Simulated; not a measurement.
**Several settings converged on a (001) slab of HfBrN (cut from a parent of space group no. 59; 6 atoms in the cell)**

```xyz
6
Lattice="3.5760 0.0000 0.0000 0.0000 4.1246 0.0000 0.0000 0.0000 19.8869" Properties=species:S:1:pos:R:3 pbc="T T T"
Hf     1.7880     0.0000    10.8034
Hf     0.0000     2.0623     9.0835
Br     1.7880     2.0623     7.0000
Br     0.0000     0.0000    12.8869
N      1.7880     2.0623    10.2482
N      0.0000     0.0000     9.6387
```

Base method: PBEsol, default PAW files made with PBE (plane waves).

Base settings: basis.ecutwfc = 420 eV; kpoints.mp_grid.grid = 6 6 1; hamiltonian.xc = pbesol; hamiltonian.pseudopotentials = {kind: paw} (the program's default PAW files); scf.occupations.method = fermi_dirac; scf.occupations.width = 0.01 eV.

The count of work is k-points × plane waves × bands × iterations; it is no time. 

**The vacuum**

The mesh stays at the base's, so the ladder's end is converged at best in this setting alone.

Only quantities that move along the ladder and can be compared are tabulated.

| vacuum between outermost atoms (Å) | free energy less the last step's (meV/atom) | largest difference of a force vector from the last step's (eV/Å) | count of work / last |
|---|---|---|---|
| 3.0 | -3.61 | 0.035 | 0.25 |
| 4.0 | -1.84 | 0.015 | 0.28 |
| 5.0 | -0.51 | 0.004 | 0.30 |
| 6.0 | -0.11 | 0.001 | 0.33 |
| 7.0 | -0.03 | 0.000 | 0.36 |
| 8.0 | -0.01 | 0.000 | 0.38 |
| 10.0 | -0.01 | 0.000 | 0.44 |
| 12.0 | 0.02 | 0.000 | 0.50 |
| 14.0 | 0.02 | 0.000 | 0.55 |
| 17.0 | 0.00 | 0.000 | 0.64 |
| 20.0 | 0.00 | 0.001 | 0.72 |
| 25.0 | 0.00 | 0.000 | 0.86 |
| 30.0 | 0.00 | 0.000 | 1.0 |

Smallest vacuum between outermost atoms (Å) that holds the free energy within 1 meV/atom of the last step, with all finer ones: 5.0, at 0.30 of the last step's count of work; the step before is off by 1.8 meV/atom.

Smallest vacuum between outermost atoms (Å) that holds the forces within 0.02 eV/Å of the last step, with all finer ones: 4.0, at 0.28 of the last step's count of work; the step before is off by 0.035 eV/Å.

**The k-point mesh**

Only quantities that move along the ladder and can be compared are tabulated.

```tsv
kpoints.mp_grid.grid	free energy less the last step's (meV/atom)	largest difference of a force vector from the last step's (eV/Å)	gap on the mesh (eV)	count of work / last
2 2 1	71.40	0.464	2.018	0.056
3 2 1	-20.03	0.137	2.084	0.056
3 3 1	13.31	0.163	2.022	0.056
4 3 1	-0.62	0.161	2.031	0.083
4 4 1	6.02	0.028	2.011	0.12
5 4 1	2.12	0.030	2.016	0.12
6 5 1	0.79	0.006	2.018	0.17
6 6 1	0.39	0.004	2.020	0.22
7 6 1	0.14	0.003	2.020	0.22
8 7 1	0.02	0.000	2.021	0.28
9 8 1	0.01	0.000	2.021	0.35
11 9 1	0.00	0.000	2.021	0.42
13 11 1	0.00	0.000	2.021	0.58
15 13 1	0.00	0.000	2.021	0.78
17 15 1	0.00	0.000	2.021	1.0
```

Coarsest kpoints.mp_grid.grid that holds the free energy within 5 meV/atom of the last step, with all finer ones: 5 4 1, at 0.12 of the last step's count of work; the step before is off by 6.0 meV/atom.

Coarsest kpoints.mp_grid.grid that holds the forces within 0.005 eV/Å of the last step, with all finer ones: 6 6 1, at 0.22 of the last step's count of work; the step before is off by 0.006 eV/Å.

The gap on the mesh jumps up and down on the coarsest meshes, then rises steadily from 4 4 1 on and settles at 2.021 eV.

**The plane-wave cutoff**

The mesh stays at the base's, so the ladder's end is converged at best in this setting alone.

Only quantities that move along the ladder and can be compared are tabulated.

| basis.ecutwfc | free energy less the last step's (meV/atom) | largest difference of a force vector from the last step's (eV/Å) | gap on the mesh (eV) | count of work / last |
|---|---|---|---|---|
| 210 eV | 2456.96 | 0.148 | 1.836 | 0.14 |
| 250 eV | 726.17 | 0.065 | 2.024 | 0.16 |
| 295 eV | 156.56 | 0.022 | 2.012 | 0.21 |
| 355 eV | 22.32 | 0.023 | 2.018 | 0.28 |
| 420 eV | 3.06 | 0.002 | 2.020 | 0.35 |
| 505 eV | 0.49 | 0.001 | 2.021 | 0.46 |
| 630 eV | 0.19 | 0.000 | 2.021 | 0.65 |
| 840 eV | 0.00 | 0.000 | 2.021 | 1.0 |

Coarsest basis.ecutwfc that holds the forces within 0.01 eV/Å of the last step, with all finer ones: 420 eV, at 0.35 of the last step's count of work; the step before is off by 0.023 eV/Å.

Coarsest basis.ecutwfc that holds the free energy within 5 meV/atom of the last step, with all finer ones: 420 eV, at 0.35 of the last step's count of work; the step before is off by 22 meV/atom.

Coarsest basis.ecutwfc that holds the gap on the mesh within 0.02 eV of the last step, with all finer ones: 250 eV, at 0.16 of the last step's count of work; the step before is off by 0.18 eV.

On the base run: the starting cell comes from a database of computed structures (which also holds hypothetical and non-ambient phases and stackings), without a prior relaxation at this level. The slab is cut from that crystal, and its faces are unrelaxed. Its lattice was rescaled by up to half a per cent. Spin-orbit coupling is off. Spin polarisation is off; the slab is a single layer with bromine on both faces, and it has a gap.

Keys are those of the program.
